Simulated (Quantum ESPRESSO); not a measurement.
**A self-consistent single point of LaAl2Ge2 (P-3m1, 5 atoms in the cell) with Quantum ESPRESSO**

Method: PBEsol, GBRV 1.5 ultrasoft (PBESOL) pseudopotentials (plane waves; Quantum ESPRESSO 7.5).

Input as run:

```fortran
&CONTROL
   calculation = 'scf',
   outdir = './out',
   pseudo_dir = './',
   tprnfor = .true.,
   tstress = .true.,
/
&SYSTEM
   ibrav = 0,
   nat = 5,
   ntyp = 3,
   ecutwfc = 50,
   ecutrho = 250,
   occupations = 'smearing',
   smearing = 'marzari-vanderbilt',
   degauss = 0.0073499,
/
&ELECTRONS
   conv_thr = 1e-10,
   mixing_beta = 0.4,
/
ATOMIC_SPECIES
La   138.9055  la_pbesol_v1.uspp.F.UPF
Al    26.9815  al_pbesol_v1.uspp.F.UPF
Ge    72.6300  ge_pbesol_v1.4.uspp.F.UPF
ATOMIC_POSITIONS {crystal}
La    0.0000000000    0.0000000000    0.0000000000
Al    0.6666666667    0.3333333333    0.3642700000
Al    0.3333333333    0.6666666667    0.6357300000
Ge    0.6666666667    0.3333333333    0.7269200000
Ge    0.3333333333    0.6666666667    0.2730800000
K_POINTS {automatic}
8 8 4  0 0 0
CELL_PARAMETERS {angstrom}
   4.2705394262     0.0000000000     0.0000000000
  -2.1352697131     3.6983956309     0.0000000000
   0.0000000000     0.0000000000     7.0652600000
```

Log, with long lists cut:

```
     Message from routine setup:
     using ibrav=0 with symmetry is DISCOURAGED, use correct ibrav instead
     G-vector sticks info
     --------------------
     sticks:   dense  smooth     PW     G-vecs:    dense   smooth      PW
     Sum        1135     913    253                50317    35953    5637

     bravais-lattice index     =            0
     lattice parameter (alat)  =       8.0701  a.u.
     unit-cell volume          =     753.0449 (a.u.)^3
     number of atoms/cell      =            5
     number of atomic types    =            3
     number of electrons       =        45.00
     number of Kohn-Sham states=           28
     kinetic-energy cutoff     =      50.0000  Ry
     charge density cutoff     =     250.0000  Ry
     scf convergence threshold =      1.0E-10
     mixing beta               =       0.4000
     number of iterations used =            8  plain     mixing
     Exchange-correlation= SLA  PW   PSX  PSC
                           (   1   4  10   8   0   0   0)

     crystal axes: (cart. coord. in units of alat)
               a(1) = (   1.000000   0.000000   0.000000 )
               a(2) = (  -0.500000   0.866025   0.000000 )
               a(3) = (   0.000000   0.000000   1.654419 )

     reciprocal axes: (cart. coord. in units 2 pi/alat)
               b(1) = (  1.000000  0.577350 -0.000000 )
               b(2) = (  0.000000  1.154701  0.000000 )
               b(3) = (  0.000000 -0.000000  0.604442 )

     ./la_pbesol_v1.uspp.F.UPF
     Pseudo is Ultrasoft + core correction, Zval = 11.0
     Using radial grid of  995 points,  8 beta functions with:
     Q(r) pseudized with  8 coefficients,  rinner =    1.700   1.700   1.700
                                                       1.700   1.700   1.700
                                                       1.700

     ./al_pbesol_v1.uspp.F.UPF
     Pseudo is Ultrasoft + core correction, Zval =  3.0
     Using radial grid of  893 points,  3 beta functions with:
     Q(r) pseudized with  8 coefficients,  rinner =    0.900   0.900   0.900
                                                       0.900   0.900

     ./ge_pbesol_v1.4.uspp.F.UPF
     Pseudo is Ultrasoft + core correction, Zval = 14.0
     Using radial grid of  873 points,  6 beta functions with:
     Q(r) pseudized with  8 coefficients,  rinner =    1.400   1.400   1.400
                                                       1.400   1.400

     atomic species   valence    mass     pseudopotential
     La               11.00   138.90550     La( 1.00)
     Al                3.00    26.98150     Al( 1.00)
     Ge               14.00    72.63000     Ge( 1.00)

     12 Sym. Ops., with inversion, found

   Cartesian axes

     site n.     atom                  positions (alat units)
         1        La     tau(   1) = (   0.0000000   0.0000000   0.0000000  )
         2        Al     tau(   2) = (   0.5000000   0.2886751   0.6026551  )
         3        Al     tau(   3) = (  -0.0000000   0.5773503   1.0517636  )
         4        Ge     tau(   4) = (   0.5000000   0.2886751   1.2026300  )
         5        Ge     tau(   5) = (  -0.0000000   0.5773503   0.4517886  )

     number of k points=    35  Marzari-Vanderbilt smearing, width (Ry)=  0.0073
                       cart. coord. in units 2pi/alat
        k(    1) = (   0.0000000   0.0000000   0.0000000), wk =   0.0078125
        k(    2) = (   0.0000000   0.0000000   0.1511105), wk =   0.0156250
        k(    3) = (   0.0000000   0.0000000  -0.3022210), wk =   0.0078125
   [... 32 lines left out ...]

     Dense  grid:    50317 G-vectors     FFT dimensions: (  45,  45,  72)

     Smooth grid:    35953 G-vectors     FFT dimensions: (  40,  40,  64)

     Initial potential from superposition of free atoms

     starting charge      44.9643, renormalised to      45.0000

     negative rho (up, down):  7.608E-02 0.000E+00

     Self-consistent Calculation

     iteration #  1     ecut=    50.00 Ry     beta= 0.40
     Davidson diagonalization with overlap
     ethr =  1.00E-02,  avg # of iterations =  2.0

     Threshold (ethr) on eigenvalues was too large:
     Diagonalizing with lowered threshold

     Davidson diagonalization with overlap
     ethr =  5.06E-04,  avg # of iterations =  2.1

     negative rho (up, down):  6.281E-02 0.000E+00

     total energy              =    -542.01758604 Ry
     estimated scf accuracy    <       0.21685084 Ry

     iteration #  2     ecut=    50.00 Ry     beta= 0.40
     Davidson diagonalization with overlap
     ethr =  4.82E-04,  avg # of iterations =  6.4

     negative rho (up, down):  6.300E-02 0.000E+00

     total energy              =    -542.04922720 Ry
     estimated scf accuracy    <       0.22678400 Ry

     iteration #  3     ecut=    50.00 Ry     beta= 0.40
     Davidson diagonalization with overlap
     ethr =  4.82E-04,  avg # of iterations =  2.7

     negative rho (up, down):  5.974E-02 0.000E+00

     total energy              =    -542.07442912 Ry
     estimated scf accuracy    <       0.01157785 Ry

   [... 10 blocks of this kind left out ...]

     iteration # 14     ecut=    50.00 Ry     beta= 0.40
     Davidson diagonalization with overlap
     ethr =  1.84E-12,  avg # of iterations =  1.8

     negative rho (up, down):  5.458E-02 0.000E+00

     total energy              =    -542.07803308 Ry
     estimated scf accuracy    <          6.6E-10 Ry

     iteration # 15     ecut=    50.00 Ry     beta= 0.40
     Davidson diagonalization with overlap
     c_bands:  1 eigenvalues not converged
     ethr =  1.47E-12,  avg # of iterations =  4.1

     negative rho (up, down):  5.458E-02 0.000E+00

     End of self-consistent calculation

          k = 0.0000 0.0000 0.0000 (  4477 PWs)   bands (ev):

   -23.3952 -14.6796 -14.6796 -14.6787 -14.6787 -14.6641 -14.6640 -14.6518
   -14.6518 -14.6506 -14.6506  -7.2813  -6.9078  -6.9078  -1.6417   0.6812
     4.3908   7.3894   7.3894   8.7464   9.0974   9.0974   9.5489   9.9191
    10.6194  10.6194  11.1969  11.1988

          k = 0.0000 0.0000 0.1511 (  4470 PWs)   bands (ev):

   -23.3952 -14.6806 -14.6806 -14.6777 -14.6777 -14.6642 -14.6638 -14.6516
   -14.6516 -14.6507 -14.6507  -7.2872  -6.9077  -6.9077  -1.4691   0.3057
     4.9881   7.5409   7.5409   8.1138   8.6546   8.6546   8.9082  10.2376
    10.4558  10.4558  11.3075  11.3075

   [... 33 blocks of this kind left out ...]

     the Fermi energy is     9.6062 ev

!    total energy              =    -542.07803308 Ry
     estimated scf accuracy    <          2.0E-11 Ry
     smearing contrib. (-TS)   =       0.00004860 Ry
     internal energy E=F+TS    =    -542.07808168 Ry

     The total energy is F=E-TS. E is the sum of the following terms:
     one-electron contribution =    -301.07283498 Ry
     hartree contribution      =     185.09710794 Ry
     xc contribution           =    -172.71154816 Ry
     ewald contribution        =    -253.39080648 Ry

     convergence has been achieved in  15 iterations

     negative rho (up, down):  5.458E-02 0.000E+00

     Forces acting on atoms (cartesian axes, Ry/au):

     atom    1 type  1   force =    -0.00000000    0.00000000    0.00000000
     atom    2 type  2   force =     0.00000000    0.00000000   -0.00446979
     atom    3 type  2   force =     0.00000000    0.00000000    0.00446979
     atom    4 type  3   force =     0.00000000    0.00000000    0.00883843
     atom    5 type  3   force =    -0.00000000   -0.00000000   -0.00883843

     Total force =     0.014007     Total SCF correction =     0.000021

     negative rho (up, down):  5.458E-02 0.000E+00
          total   stress  (Ry/bohr**3)                   (kbar)     P=      -10.74
  -0.00006338  -0.00000000   0.00000000           -9.32       -0.00        0.00
  -0.00000000  -0.00006338   0.00000000           -0.00       -9.32        0.00
   0.00000000   0.00000000  -0.00009232            0.00        0.00      -13.58

   JOB DONE.
```

The run converged in 15 iterations.

The starting cell comes from a database of computed structures (which also holds hypothetical and non-ambient phases and stackings), without a prior relaxation at this level. Its lattice was rescaled by a random factor within 2.5 % of one.

Cost on one core of a shared machine: roughly 3 min.
